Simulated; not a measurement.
**AlN: band gap against strain**

AlN (wurtzite, P6_3mc, 10.461 Å³/atom at rest, c along z) under an equal strain ε in the (0001) plane with the normal axis free, as in a coherent film. PBEsol in a plane-wave DFT program (PAW, default set), 420 eV, 12×12×7 Γ-centred mesh, Fermi-Dirac smearing 0.05 eV; ions are relaxed within the symmetry of each cell. Gaps are the smallest over the k-mesh and a band path, without spin-orbit coupling; in all rows the valence edge lies at Γ and the conduction edge at Γ.

Here s stands for strain and Eg for gap.

| strain (%) | gap (eV) |
|---|---|
| -3.00 | ? |
| -1.80 | 4.428 |
| -1.20 | 4.340 |
| -0.60 | 4.217 |
| 0.00 | 4.094 |

### Question
Using a straight line, estimate the missing Eg at s = -3.00 from the other rows, showing the fit.

### Answer
Means: s -0.90000, Eg 4.2698. About the means, the sum of products is -0.33750 and the sum of squares of s is 1.8000; the slope is their ratio. Least squares gives Eg = 4.1010 - 0.18750·s. Residuals (row less fit): -0.0105, 0.0140, 0.0035, -0.0070; standard error 0.0136 (degrees of freedom: 2). Over these rows the gap moves by -19 ± 1 eV per unit strain. At the withheld row, Eg = 4.1010 - 0.18750 × (-3.0) = 4.6635 eV. The calculation gives 4.473 eV, 0.1905 eV below the prediction (50.3 % of the range of Eg in the table). The row lies outside the fitted rows, so this is an extrapolation. From the scatter of the fitted rows alone, a prediction at this place has a standard error of 0.0261 eV, so the miss is 7.3 times that.

The gap climbs evenly over the first two steps from rest, then much more slowly. This is the mark of a crossing of valence bands at Γ: in unstrained AlN the crystal-field singlet lies on top, and in-plane compression lifts the doublet above it. A line fitted mostly before the crossing can't foresee the slope after it. Rows are the converged runs of the series near zero and its far end; series whose fitted rows scatter by over a few per cent of the range aren't shown in this form. Most that stay on the fit to the last digits aren't either.
